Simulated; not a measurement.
Start from BaTiO3 in the cubic perovskite structure (space group Pm-3m, No. 221; a = 3.970 Å).

The change: full substitution Ti → Sn; the structure is relaxed again.

Levels (PAW): PBEsol (420 eV, no spin-orbit coupling); r2SCAN (500 eV, spin-orbit coupling left out); HSE06 (420 eV, spin-orbit coupling left out).

At the geometry relaxed with PBEsol, these levels gave the following band gaps, in shuffled order: (a) 0.86 eV, (b) 1.65 eV, (c) 2.60 eV.

Problem. Match each gap to its level.

Solution. (a) PBEsol; (b) r2SCAN; (c) HSE06.

Single points use the geometry relaxed with PBEsol. The hybrid gap comes from the SCF mesh plus the semilocal run's edge points and a few special points and is an upper bound. Stability against distortions was not tested. The final runs are not spin-polarised. Many cubic perovskites are stable only at high temperature; tilts and polar distortions were not tested. This is not the structure that BaTiO3 has at room temperature and ambient pressure.
